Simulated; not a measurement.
The reference is CsBr in the CsCl type structure (space group Pm-3m, No. 221; a = 4.389 Å). Axes: x, y, z lie along the cube axes.

(Cell as relaxed with PBE.)

Levels (PAW): PBE (420 eV, no spin-orbit coupling); PBEsol (420 eV, spin-orbit coupling left out).

Each level relaxes its own structure.

| base | PBE | PBEsol |
|---|---|---|
| volume per atom | 42.27 Å³ | 38.17 Å³ |
| lattice parameter a | 4.389 Å | 4.242 Å |
| band gap | 4.26 eV | 4.45 eV |

Modification: compressive biaxial strain of 1.75 % in the plane normal to [110], as in epitaxy on a mismatched substrate; the out-of-plane cell vector and the atoms relax.

```tsv
quantity	PBE	PBEsol
valley order (the lowest conduction-band minima on the path, energy above the VBM, named in the base's zone)	Γ 4.29 eV; M along [110] 5.16 eV; M along [101] 5.21 eV	?
energy relative to the base (free energy F)	+2.0 meV/atom	?
out-of-plane strain	+1.42 %	?
```

**Question.** Given the PBE results, estimate those of PBEsol.

**Answer.** 
- valley order (the lowest conduction-band minima on the path, energy above the VBM, named in the base's zone), PBEsol: Γ 4.49 eV; M along [110] 5.10 eV; M along [101] 5.13 eV
- energy relative to the base (free energy F), PBEsol: +2.5 meV/atom
- out-of-plane strain, PBEsol: +1.22 %

Both order the valleys alike; PBE's energy relative to the base lies 0.5 meV/atom below PBEsol's; PBE's out-of-plane strain lies 0.20 % above PBEsol's. Neither level is exact; PBEsol is the comparison here, not a measurement.

No phonon test of stability was made.
